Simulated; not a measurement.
**A computed series for HfO2: carrier doping**

Consider HfO2 (space group P4_2/nmc, No. 137).

```
CELL_PARAMETERS angstrom
      3.60443     0.00000     0.00000
      0.00000     3.60443     0.00000
      0.00000     0.00000     5.26427
ATOMIC_POSITIONS crystal
  Hf 0.00000 0.00000 0.00000
  Hf 0.50000 0.50000 0.50000
  O  0.00000 0.50000 0.19324
  O  0.00000 0.50000 0.69324
  O  0.50000 0.00000 0.30676
  O  0.50000 0.00000 0.80676
```

Carriers are added at fixed cell with a uniform background, and the atoms are relaxed without spin polarisation; the Fermi–Dirac width is that of 300 K.

All numbers come from PBE, without spin-orbit coupling.

Notes on the quantities. Fermi level from band edge: Fermi level relative to the doped band's edge (positive inside the band; to 0.05 eV).

```tsv
variant	Fermi level from band edge	gap between the host's bands	largest internal atomic displacement	gap character
undoped	–	4.67 eV	–	indirect, Z → Γ
electrons 3.0×10^21 cm⁻³	+0.40 eV	4.66 eV	–	indirect, Z → Γ
electrons 7.0×10^21 cm⁻³	+0.50 eV	4.67 eV	0.012 Å	indirect, Z → Γ
electrons 1.0×10^22 cm⁻³	+0.55 eV	4.67 eV	0.016 Å	indirect, Z → Γ
electrons 2.0×10^22 cm⁻³	+0.70 eV	(withheld)	0.299 Å	–
holes 3.0×10^21 cm⁻³	+0.10 eV	4.74 eV	0.012 Å	indirect, Z → Γ
holes 7.0×10^21 cm⁻³	(withheld)	(withheld)	(withheld)	indirect, A → Γ
holes 1.0×10^22 cm⁻³	+0.55 eV	3.86 eV	0.293 Å	indirect, M → Γ
holes 2.0×10^22 cm⁻³	+0.70 eV	4.27 eV	0.299 Å	–
```

**Question.** What belongs in the blanks?

**Answer.** 
- electrons 2.0×10^22 cm⁻³, gap between the host's bands: 3.51 eV
- holes 7.0×10^21 cm⁻³, Fermi level from band edge: +0.15 eV
- holes 7.0×10^21 cm⁻³, gap between the host's bands: 4.77 eV
- holes 7.0×10^21 cm⁻³, largest internal atomic displacement: 0.040 Å

Carriers are added with a uniform compensating background; total energy and stress of such cells depend on the potential's zero and are not compared; many-body gap narrowing is missing at this level. Spin-orbit coupling, missing from the scalar runs, can matter with Hf. At 2.0×10^22 cm⁻³ of either carrier, and at 1.0×10^22 cm⁻³ of holes, the oxygens move to z ≈ 1/4, the heights they have in the fluorite structure (I4/mmm in this fixed cell at 2.0×10^22 cm⁻³), so the gaps there are those of a changed structure. Spin-polarised holes on oxygen were not tried. No phonon test of stability was made. This is not the structure that HfO2 has at room temperature and ambient pressure. k-point labels follow each cell's own Brillouin zone.
